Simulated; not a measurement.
Consider S-vacancy pair (S on one host P site, one P site vacant) in zinc-blende AlP, neutral cell. Method: PBE, PAW (plane waves to 420 eV).

Settings: 64 host sites, the relaxed PBE lattice, a 2×2×2 k-point mesh shifted by half a step, smearing 0.01 eV, spin-restricted, no image-charge correction. Static, classical nuclei. The charge state is imposed; whether it is stable for some Fermi level was not computed. Forms of the defect that were not tried may lie lower.

Barriers: single points on a 3×3×3 k-point mesh shifted by half a step at the bands' geometries.

Relaxed starting cell (atoms counted from 1):

```yaml
crystal:
  lattice:
    - [11.01654, 0.00000, 0.00000]
    - [0.00000, 11.01654, 0.00000]
    - [0.00000, 0.00000, 11.01654]
  atoms:
    - { symbol: Al, position: [0.00000, 0.00641, 0.00308] }
    - { symbol: Al, position: [0.99682, 0.99474, 0.50220] }
    - { symbol: Al, position: [0.02841, 0.47267, 0.99063] }
    - { symbol: Al, position: [0.99544, 0.50368, 0.50377] }
    - { symbol: Al, position: [0.49391, 0.00618, 0.00361] }
    - { symbol: Al, position: [0.50111, 0.99968, 0.49842] }
    - { symbol: Al, position: [0.49443, 0.50021, 0.00302] }
    - { symbol: Al, position: [0.50175, 0.50101, 0.49856] }
    - { symbol: S, position: [0.12778, 0.12337, 0.38118] }
    - { symbol: P, position: [0.12278, 0.12696, 0.87301] }
    - { symbol: P, position: [0.12224, 0.62378, 0.37735] }
    - { symbol: P, position: [0.12657, 0.62596, 0.87123] }
    - { symbol: P, position: [0.62314, 0.12555, 0.37127] }
    - { symbol: P, position: [0.62637, 0.12654, 0.88006] }
    - { symbol: P, position: [0.62610, 0.62548, 0.37118] }
    - { symbol: P, position: [0.62271, 0.62532, 0.87931] }
    - { symbol: Al, position: [0.03133, 0.28717, 0.25510] }
    - { symbol: Al, position: [0.99654, 0.24771, 0.74705] }
    - { symbol: Al, position: [0.99991, 0.74451, 0.24694] }
    - { symbol: Al, position: [0.99840, 0.75249, 0.75247] }
    - { symbol: Al, position: [0.49579, 0.25045, 0.24709] }
    - { symbol: Al, position: [0.50093, 0.25056, 0.75293] }
    - { symbol: Al, position: [0.49389, 0.74486, 0.24690] }
    - { symbol: Al, position: [0.50018, 0.75132, 0.75254] }
    - { symbol: P, position: [0.12321, 0.37500, 0.62429] }
    - { symbol: P, position: [0.12357, 0.87595, 0.12581] }
    - { symbol: P, position: [0.12603, 0.87524, 0.62538] }
    - { symbol: P, position: [0.62435, 0.37557, 0.12515] }
    - { symbol: P, position: [0.62450, 0.37525, 0.62538] }
    - { symbol: P, position: [0.62466, 0.87611, 0.12563] }
    - { symbol: P, position: [0.62459, 0.87571, 0.62560] }
    - { symbol: Al, position: [0.25218, 0.00191, 0.24460] }
    - { symbol: Al, position: [0.24991, 0.99928, 0.75412] }
    - { symbol: Al, position: [0.22018, 0.46895, 0.25936] }
    - { symbol: Al, position: [0.25261, 0.50323, 0.74577] }
    - { symbol: Al, position: [0.75545, 0.00682, 0.24739] }
    - { symbol: Al, position: [0.74876, 0.99987, 0.75263] }
    - { symbol: Al, position: [0.75411, 0.50004, 0.24691] }
    - { symbol: Al, position: [0.74742, 0.50132, 0.75240] }
    - { symbol: P, position: [0.35727, 0.14244, 0.11902] }
    - { symbol: P, position: [0.37701, 0.12160, 0.62837] }
    - { symbol: P, position: [0.35868, 0.60943, 0.13308] }
    - { symbol: P, position: [0.37772, 0.62829, 0.62192] }
    - { symbol: P, position: [0.89246, 0.14179, 0.13461] }
    - { symbol: P, position: [0.87215, 0.12332, 0.62141] }
    - { symbol: P, position: [0.88930, 0.61046, 0.11739] }
    - { symbol: P, position: [0.87135, 0.62875, 0.62850] }
    - { symbol: Al, position: [0.21780, 0.28306, 0.99254] }
    - { symbol: Al, position: [0.25513, 0.25065, 0.50762] }
    - { symbol: Al, position: [0.24941, 0.74533, 0.00352] }
    - { symbol: Al, position: [0.24984, 0.75028, 0.49762] }
    - { symbol: Al, position: [0.75561, 0.25190, 0.00413] }
    - { symbol: Al, position: [0.74719, 0.25022, 0.49763] }
    - { symbol: Al, position: [0.75454, 0.74546, 0.00279] }
    - { symbol: Al, position: [0.74880, 0.75156, 0.49861] }
    - { symbol: P, position: [0.37463, 0.37242, 0.37791] }
    - { symbol: P, position: [0.37352, 0.37741, 0.87247] }
    - { symbol: P, position: [0.37373, 0.87713, 0.37228] }
    - { symbol: P, position: [0.37422, 0.87413, 0.87988] }
    - { symbol: P, position: [0.87476, 0.37670, 0.37808] }
    - { symbol: P, position: [0.87467, 0.37414, 0.87173] }
    - { symbol: P, position: [0.87592, 0.87443, 0.37055] }
    - { symbol: P, position: [0.87505, 0.87773, 0.87960] }
```

End state 1 differs by these moves (Å; atoms that move under 0.08 Å are left out):

```tsv
atom	element	Δx	Δy	Δz
1	Al	-0.04	-0.12	-0.06
3	Al	-0.30	0.32	0.11
5	Al	0.17	0.25	0.28
8	Al	-0.06	-0.07	-0.04
9	S	-0.10	0.05	-0.03
15	P	-0.07	0.01	0.04
17	Al	-0.43	-0.35	-0.05
18	Al	0.06	0.03	0.05
21	Al	0.13	-0.36	-0.32
23	Al	0.02	0.12	0.03
32	Al	-0.08	0.33	-0.33
34	Al	0.36	0.30	-0.09
35	Al	0.00	-0.10	0.12
36	Al	-0.03	-0.11	0.07
38	Al	-0.08	0.01	0.04
40	P	-2.59	2.56	0.11
42	P	0.18	0.17	-0.08
44	P	-0.18	-0.20	-0.09
46	P	-0.16	0.16	0.10
48	Al	0.25	-0.69	0.44
49	Al	0.00	0.02	-0.09
50	Al	0.04	0.10	-0.02
54	Al	-0.08	0.03	-0.03
56	P	0.07	-0.16	-0.21
57	P	-0.07	-0.20	0.22
58	P	-0.09	0.17	-0.14
59	P	0.09	0.17	0.12
62	P	0.03	-0.02	0.08
63	P	-0.04	-0.07	-0.08
```

Task: What forward and backward barriers to end state 1 does PBE, PAW give?

Result: forward 1.80 eV, backward 1.80 eV; at the saddle point atom 40 has neighbours Al at 2.35, Al at 2.40, Al at 2.45, Al at 2.97 Å. The saddle point's order was not checked.
